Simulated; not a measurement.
A structure of InTe on InTe (facing Te atoms halfway between on top of each other and over hollows; InTe a predicted or substrate-bound sheet, here free) off equilibrium:

```yaml
crystal:
  lattice:
    - [4.31236, 0.00000, 0.00000]
    - [-2.15618, 3.73461, 0.00000]
    - [0.00000, 0.00000, 32.46000]
  atoms:
    - { symbol: Te, position: [0.66667, 0.33333, 0.27726] }
    - { symbol: In, position: [0.33333, 0.66667, 0.31978] }
    - { symbol: In, position: [0.33333, 0.66667, 0.40665] }
    - { symbol: Te, position: [0.66667, 0.33333, 0.44917] }
    - { symbol: Te, position: [0.83333, 0.66667, 0.55083] }
    - { symbol: In, position: [0.50000, 0.00000, 0.59335] }
    - { symbol: In, position: [0.50000, 0.00000, 0.68022] }
    - { symbol: Te, position: [0.83333, 0.66667, 0.72274] }
```

Calculation: PBE+D3(BJ) (plane waves to 420 eV, PAW). No spin–orbit coupling. Its k-point mesh 9×9×1, Fermi–Dirac width 0.01 eV. A dipole correction is on.

Task: What forces act on the atoms (eV/Å, in the order given)?

Result: 
```
atom     Fx      Fy      Fz
----  -----  ------  ------
Te1   0.000  -0.007  -0.137
In2   0.000  -0.018   0.273
In3   0.000   0.035  -0.330
Te4   0.000  -0.225  -0.076
Te5   0.000   0.205   0.070
In6   0.000  -0.005   0.336
In7   0.000   0.013  -0.273
Te8   0.000   0.003   0.137
```
